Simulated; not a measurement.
# hcp Zr (0 0 1) on B4C (0 0 1) (film strained to the substrate, started from cuts of the bulks and a machine-learned relaxation; slabs B66C18 and Zr12, which can lie off the formulas; boron carbide is idealised)

A periodic stack without vacuum, hcp Zr (0 0 1) on B4C (0 0 1) (film strained to the substrate, started from cuts of the bulks and a machine-learned relaxation; slabs B66C18 and Zr12, which can lie off the formulas; boron carbide is idealised): substrate slab B66C18, film Zr12, surface cells [[0, -1], [1, 0]] and [[-1, 1], [-2, -1]], film strained by +0.8 and +0.8 %, outermost planes C/C and Zr/Zr as cut, which need not be the usual terminations and can put a slab off its formula.

The start was prepared with a machine-learned potential, and the result is one local minimum, with the in-plane cell held and forces under 0.04 eV/Å; the film can end far from its bulk form.

Level of theory: PBE (plane waves to 420 eV, PAW). Scalar-relativistic, without spin–orbit coupling; the runs are not spin-polarised; PBE gaps are too small against experiment. Its k-point mesh 5×5×1, Fermi–Dirac width 0.05 eV.

```
Property                                                                                   Value
-------------------------------------------------------------------------------  ---------------
interface area                                                                           27.6 Å²
period                                                                                   32.53 Å
heights between the nearest atoms of the two slabs at the two interfaces         0.63 and 0.63 Å
B–Zr contacts across the interfaces within 1.22 times the sum of covalent radii  23, mean 2.61 Å
C–Zr contacts across the interfaces within 1.22 times the sum of covalent radii  10, mean 2.49 Å
hole barrier (PBE)                                                                       0.82 eV
electron barrier (PBE)                                                                   0.70 eV
```

```
CELL_PARAMETERS angstrom
      5.64188    -0.00024    -0.06804
      2.82046     4.88582    -0.09364
     -0.87651     0.41285    32.53615
ATOMIC_POSITIONS crystal
  B  0.51125 0.96072 0.10084
  B  0.24652 0.60996 0.36892
  B  0.51207 0.44031 0.10178
  B  0.24654 0.11222 0.36891
  B  0.02998 0.43950 0.10142
  B  0.74427 0.11222 0.36893
  B  0.48054 0.06312 0.19258
  B  0.28379 0.49420 0.27747
  B  0.48063 0.38711 0.19270
  B  0.28383 0.17048 0.27743
  B  0.15639 0.38692 0.19263
  B  0.60749 0.17052 0.27745
  C  0.34735 0.28301 0.08702
  C  0.19669 0.55810 0.01701
  C  0.32212 0.31460 0.04237
  B  0.21252 0.61345 0.22536
  B  0.85778 0.27533 0.12102
  B  0.21258 0.11135 0.22530
  B  0.85629 0.77963 0.12092
  B  0.71466 0.11145 0.22534
  B  0.35524 0.78036 0.12106
  B  0.17519 0.72907 0.31680
  B  0.90673 0.12521 0.02945
  B  0.17522 0.05285 0.31678
  B  0.89781 0.82300 0.03039
  B  0.85142 0.05286 0.31680
  B  0.22220 0.82936 0.03094
  C  0.04405 0.94535 0.21414
  C  0.02610 0.94396 0.13220
  C  0.03498 0.94456 0.17320
  B  0.90728 0.27969 0.34943
  B  0.55183 0.94368 0.24475
  B  0.90725 0.77743 0.34945
  B  0.55172 0.44610 0.24484
  B  0.40953 0.77743 0.34943
  B  0.04942 0.44604 0.24479
  B  0.78842 0.38897 0.06958
  B  0.58825 0.83017 0.15291
  B  0.78105 0.71798 0.06975
  B  0.58879 0.50376 0.15316
  B  0.46731 0.71994 0.07000
  B  0.91381 0.50352 0.15306
  C  0.73879 0.61155 0.33810
  C  0.72024 0.61197 0.25614
  C  0.72949 0.61181 0.29712
  B  0.60188 0.94614 0.47354
  B  0.60192 0.44380 0.47355
  B  0.10430 0.44381 0.47361
  B  0.56523 0.06108 0.56524
  B  0.36959 0.48690 0.64846
  B  0.56523 0.38590 0.56525
  B  0.36824 0.17453 0.64847
  B  0.23887 0.38679 0.56542
  B  0.69914 0.16545 0.64891
  C  0.43340 0.27799 0.46221
  C  0.41501 0.27808 0.38026
  C  0.42414 0.27806 0.42124
  B  0.29650 0.61171 0.59733
  B  0.94108 0.27649 0.49304
  B  0.29604 0.11135 0.59731
  B  0.94099 0.77866 0.49303
  B  0.80091 0.10919 0.59738
  B  0.43900 0.77856 0.49300
  B  0.27273 0.71893 0.68769
  B  0.97861 0.16057 0.40157
  B  0.26941 0.04656 0.68748
  B  0.97860 0.83678 0.40157
  B  0.97322 0.02923 0.68927
  B  0.30237 0.83677 0.40156
  C  0.12960 0.94356 0.58616
  C  0.10965 0.94447 0.50422
  C  0.11963 0.94381 0.54516
  B  0.64040 0.93291 0.61672
  B  0.64070 0.45029 0.61675
  B  0.12023 0.45187 0.61748
  B  0.86999 0.39548 0.44091
  B  0.67292 0.82738 0.52569
  B  0.86995 0.71920 0.44091
  B  0.67303 0.50299 0.52569
  B  0.54625 0.71919 0.44089
  B  0.99682 0.50332 0.52577
  C  0.54304 0.75071 0.70129
  C  0.80097 0.61282 0.63120
  C  0.77900 0.63259 0.67580
  Zr 0.96326 0.55393 0.73472
  Zr 0.55756 0.24641 0.72081
  Zr 0.26497 0.89125 0.75706
  Zr 0.71462 0.46494 0.81754
  Zr 0.31136 0.28397 0.81579
  Zr 0.90006 0.87328 0.83088
  Zr 0.95471 0.47349 0.90261
  Zr 0.55859 0.28318 0.90116
  Zr 0.35972 0.88305 0.88601
  Zr 0.67758 0.54971 0.99778
  Zr 0.38243 0.15115 0.98270
  Zr 0.02766 0.85437 0.96138
```
